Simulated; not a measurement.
System: ZnSnP2 (I-42d, No. 122, 8 atoms in the cell; start mp-4175). Method: PBE0 (PAW).

Numerical settings: plane-wave cutoff 460 eV, 6×6×6 k mesh, Fermi–Dirac smearing 0.01 eV, scalar-relativistic PAW data made under PBE.

Cell (relaxed with PBEsol):

SnZnP2 is taken in the tetragonal space group I-42d (No. 122), the chalcopyrite structure, Pearson symbol tI16. Conventional cell: a = 5.621 Å, b = 5.621 Å, c = 11.283 Å, α = 90.00°, β = 90.00°, γ = 90.00°. Zn on 4a is coordinated by 4 P at 2.360 Å (tetrahedral). Sn on 4b sees 4 P at 2.519 Å (tetrahedral). P on 8d is surrounded by 2 Zn at 2.360 Å and 2 Sn at 2.519 Å (tetrahedral). (Neighbours: up to the widest gap in distance over summed covalent radii, below 1.35, at either atom; cation-cation and far metal-metal contacts left out.)
(The calculation used a cell of 8 atoms; values per cell refer to that cell.)

### Question
What does this level give for the band gap?

### Answer

- band gap = 2.31 eV (on the SCF k mesh)

Note: cell and atoms aren't relaxed at this level (largest force component 0.38 eV/Å, pressure 1.2 GPa).

Spin–orbit coupling is not included.

Static lattice: no zero-point or thermal effects.

It cost around 23 core-minutes (rough) of CPU time.

A start named mp-… is a Materials Project structure, which need not be a measured phase.

The program is an electronic-structure code.
